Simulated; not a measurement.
The reference is CeO$_{2}$ in the fluorite structure (space group Fm-3m, No. 225).

```
CeO2
1.0
    0.00000     2.73214     2.73214
    2.73214     0.00000     2.73214
    2.73214     2.73214     0.00000
Ce O
1 2
Direct
  0.00000   0.00000   0.00000
  0.25000   0.25000   0.25000
  0.75000   0.75000   0.75000
```

Cartesian axes are those of the cell as printed.

Method: PBE/PAW, scalar-relativistic without spin-orbit coupling.

For the base:

| Quantity | Result |
|---|---|
| Band gap | 1.89 eV |

Perturbation: biaxial strain +1.65 %, plane normal [110], relaxed out of plane (Cartesian); in-plane vectors clamped, the third vector and the atoms free.

Question: Estimate the effect on the out-of-plane strain, in-plane stress and band gap.

Answer: The out-of-plane strain amounts to -1.54 %; the mean in-plane stress (compression positive) is -4.1 GPa; the band gap shrinks by 0.037 eV (1.89 eV → 1.86 eV).

A biaxial case was relaxed in a doubled cell and then solved in the primitive one. Whether these cells are dynamically stable was not tested. Seeded moments were not kept for the base. All final runs are without spin polarisation.
